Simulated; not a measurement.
Functionals compared on OH on the 1x1 (10-10) surface of wurtzite ZnO (cut with top plane O + Zn), one in a 2x1 cell, started at the site 'bridge Zn-Zn (span 3.3 Å)', in the program (plane waves, PAW). The structure was relaxed with PBE; the other rows are single points on it, each with its references at the same level. Cutoff 420 eV (500 eV for r2SCAN). The points keep PBE's geometry, so the relaxation of a polaron and the settling of charge on one site are left out.

Model: 34-atom slab, 9.4 Å thick at the start under the adsorbate (thin: gaps and levels are the slab's own), 3x4x1 mesh, Fermi-Dirac 0.01 eV, dipole correction, 16 atoms held, the rest relaxed; no symmetry held; spin-polarised, ending with about 0.7 μB a cell, a value that depends on the mesh; orders that need a larger cell were not tried, no spin-orbit, no U, no dispersion correction. The slab shows no gap on its mesh. At the end it is bonded to 2 Zn. In PBE it is, or lies within 0.03 eV of, the lowest of the starts that converged. These notes are the PBE run's. r2SCAN: The program's check for a lower electronic state was not made. Adsorption energies are against H2O(g) − ½ H2(g). A negative adsorption energy means that the adsorbate is more stable on the surface than in its reference.

```tsv
functional	adsorption energy (eV)	work function of the top face (eV)	rough cost of the single point
PBE	1.38	5.95	–
RPBE	1.45	5.82	roughly 7 core-minutes
r2SCAN	1.35	6.13	very roughly 18 core-minutes
```

The program is a first-principles code.
